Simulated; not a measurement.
SnTe: response to strain

Consider SnTe in the rock salt structure (space group Fm-3m, No. 225; a = 6.4093 Å). Axes: x, y, z lie along the cube axes.

Strains are applied to the cell and any free atomic positions relax; under biaxial strain the out-of-plane vector relaxes too.

Method: PBE (PAW; 420 eV plane waves; scalar-relativistic without spin-orbit coupling), earlier PAW set.

Candidates:
(a) biaxial strain −4.91 %, plane normal [001], relaxed out of plane
(b) biaxial strain −1.03 %, plane normal [001], relaxed out of plane
(c) isotropic strain +1.17 %
(d) biaxial strain −1.77 %, plane normal [110], relaxed out of plane

Notes on the quantities. energy relative to the base: free energy F.

Problem. Order them by energy relative to the base, highest first.

Solution. (a) biaxial strain −4.91 %, plane normal [001], relaxed out of plane (+70 meV/atom), (d) biaxial strain −1.77 %, plane normal [110], relaxed out of plane (+5.7 meV/atom), (c) isotropic strain +1.17 % (+4.9 meV/atom), (b) biaxial strain −1.03 %, plane normal [001], relaxed out of plane (+2.7 meV/atom)

No phonon test of stability was made. The final runs are not spin-polarised.
